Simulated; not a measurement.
Band offsets of InP less GaP at a (110) junction, both in the zinc blende type on the lattice of GaP, plain interfaces, from a 4/6 superlattice relaxed at PBE. Every level ran on that geometry; hybrids on coarser meshes.

Values marked by level come from PBE (plane waves to 420 eV, PAW); r2SCAN (plane waves to 500 eV, PAW); HSE06 (plane waves to 420 eV, PAW); HSE06 with spin-orbit coupling (plane waves to 420 eV, PAW). Geometries and values that name no level are of the first. Values not marked SOC have no spin–orbit coupling; PBE gaps are too small against experiment. Its k-point mesh 6×5×1, Fermi–Dirac width 0.01 eV. HSE06 ran on meshes of its own (5×4×5, 4×3×1, 4×3×4); its edges and gaps are taken over the mesh and over extra points off it, mostly where PBE has its edges.

```csv
level,valence offset (eV),conduction offset (eV),alignment
r2SCAN,+0.61,-1.08,type I
HSE06,…,…,type I
HSE06+SOC,…,…,…
```

Q: Fill in the missing entries.

A: 
- HSE06, valence offset (eV): +0.63
- HSE06, conduction offset (eV): -1.10
- HSE06+SOC, valence offset (eV): +0.59
- HSE06+SOC, conduction offset (eV): -1.11
- HSE06+SOC, alignment: type I

Q: Why is there no PBE row?

A: PBE all but closes the gap of InP strained to GaP (0.04 eV is left), so its line-up can't be trusted.
